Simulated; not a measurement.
Start of a relaxation of (Mo,Ti) alloy cell MoTi3 (body-centred cubic start), prepared with a machine-learned potential:

```yaml
crystal:
  lattice:
    - [1.58697, -4.80911, -4.81614]
    - [4.83182, 1.61588, 4.82692]
    - [-4.83058, -4.82820, 1.60124]
  atoms:
    - { symbol: Ti, position: [0.87700, 0.24614, 0.85987] }
    - { symbol: Mo, position: [0.92644, 0.11706, 0.43128] }
    - { symbol: Ti, position: [0.43324, 0.11578, 0.93280] }
    - { symbol: Ti, position: [0.48005, 0.98360, 0.49418] }
    - { symbol: Ti, position: [0.76337, 0.50207, 0.74689] }
    - { symbol: Ti, position: [0.84137, 0.38572, 0.31930] }
    - { symbol: Ti, position: [0.30667, 0.37184, 0.80989] }
    - { symbol: Ti, position: [0.35423, 0.25765, 0.37623] }
    - { symbol: Ti, position: [0.62663, 0.74806, 0.62381] }
    - { symbol: Ti, position: [0.68687, 0.63142, 0.19302] }
    - { symbol: Ti, position: [0.00490, 0.00703, 0.00213] }
    - { symbol: Mo, position: [0.19393, 0.63584, 0.70562] }
    - { symbol: Mo, position: [0.25653, 0.49719, 0.24125] }
    - { symbol: Ti, position: [0.56299, 0.87763, 0.06406] }
    - { symbol: Mo, position: [0.06122, 0.87523, 0.56397] }
    - { symbol: Ti, position: [0.12457, 0.74773, 0.13571] }
```

Method: PBE (plane waves to 420 eV, PAW). Spin–orbit coupling is left out; the runs are not spin-polarised. Its k-point mesh 5×6×5, Fermi–Dirac width 0.05 eV.

Held fixed: nothing of the cell; free forces relaxed under 0.03 eV/Å.

Q: What does it relax into, and how much energy is released?

A: The energy falls by 0.452 eV, and the end has space group P1.

```yaml
crystal:
  lattice:
    - [1.54508, -4.86817, -4.73159]
    - [4.78026, 1.64116, 4.76181]
    - [-4.81265, -4.99421, 1.64358]
  atoms:
    - { symbol: Ti, position: [0.85770, 0.23949, 0.88121] }
    - { symbol: Mo, position: [0.94097, 0.12962, 0.45168] }
    - { symbol: Ti, position: [0.41175, 0.08189, 0.90591] }
    - { symbol: Ti, position: [0.49908, 0.99640, 0.48674] }
    - { symbol: Ti, position: [0.77457, 0.52140, 0.76929] }
    - { symbol: Ti, position: [0.84081, 0.39895, 0.32982] }
    - { symbol: Ti, position: [0.31151, 0.37258, 0.80631] }
    - { symbol: Ti, position: [0.36117, 0.24290, 0.35247] }
    - { symbol: Ti, position: [0.61090, 0.73561, 0.62542] }
    - { symbol: Ti, position: [0.67382, 0.61884, 0.18963] }
    - { symbol: Ti, position: [0.01234, 0.03086, 0.02863] }
    - { symbol: Mo, position: [0.17850, 0.60681, 0.67552] }
    - { symbol: Mo, position: [0.25838, 0.50645, 0.24747] }
    - { symbol: Ti, position: [0.57723, 0.89153, 0.05810] }
    - { symbol: Mo, position: [0.06429, 0.88957, 0.56830] }
    - { symbol: Ti, position: [0.12697, 0.73709, 0.12348] }
```
